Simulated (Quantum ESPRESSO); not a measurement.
# Convergence test for P2O5 (Fdd2, 14 atoms in the cell)

```
P2O5
1.0
    0.00000     8.15140     2.61922
    4.06412     0.00000     2.61922
    4.06412     8.15140     0.00000
P O
4 10
Cartesian
  3.40102   9.37183   2.07154
  4.72722   6.93097   2.07154
  2.69516   5.29613   3.38115
  5.43308  11.00667   3.38115
  2.71719   9.05050   3.30315
  5.41105   7.25230   3.30315
  7.44311  13.12620   4.61276
  4.74925  11.32800   4.61276
  6.09618  12.22710   2.62011
  4.06412   8.15140   1.31050
  4.61619  10.37999   2.20491
  3.51205   5.92281   2.20491
  5.54411  14.45569   3.51452
  6.64825   9.99851   3.51452
```

Level of theory: PBEsol, GBRV 1.5 ultrasoft (PBESOL) pseudopotentials (plane waves; Quantum ESPRESSO 7.5).

The starting cell comes from a database of computed structures (which also holds hypothetical and non-ambient phases and stackings), without a prior relaxation at this level. In the base run (3 3 3 mesh), the pressure is about 5 GPa and the largest force 0.82 eV/Å, so the structure isn't at equilibrium at this level. With the atoms unrelaxed, the pressure alone doesn't show how far the volume is off.

Held fixed: ecutwfc = 40 Ry; ecutrho = 200 Ry; occupations = fixed; potentials = {P: p_pbesol_v1.5.uspp.F.UPF, O: o_pbesol_v1.2.uspp.F.UPF}; nbnd = 44; conv_thr = 1e-10 Ry.

ΔF is the free energy per atom less that of the last row (automatic 8 8 8 0 0 0).

```csv
K_POINTS,ΔF (meV/atom),pressure (GPa),largest force (eV/Å),gap on the mesh (eV),k-points,plane waves
automatic 1 1 1 0 0 0,117.0,5.28,0.993,5.747,1,4997
automatic 2 2 2 0 0 0,3.0,5.35,0.817,5.735,5,5020
automatic 3 3 3 0 0 0,0.11,5.35,0.823,5.736,8,5034
automatic 5 5 5 0 0 0,0.00,5.35,0.823,5.736,27,5023
automatic 6 6 6 0 0 0,0.00,5.35,0.823,5.736,46,5034
automatic 8 8 8 0 0 0,0.00,5.35,0.823,5.736,95,5026
```

Energy within 10 meV/atom of the last row: from K_POINTS = automatic 2 2 2 0 0 0 on; the one before it is off by 120 meV/atom.

Largest force within 0.01 eV/Å of the last row: from K_POINTS = automatic 2 2 2 0 0 0 on; the one before it is off by 0.17 eV/Å. The value it settles on is 0.823 eV/Å at this level of theory and with the other settings as held.

Gaps are taken between levels on the mesh.
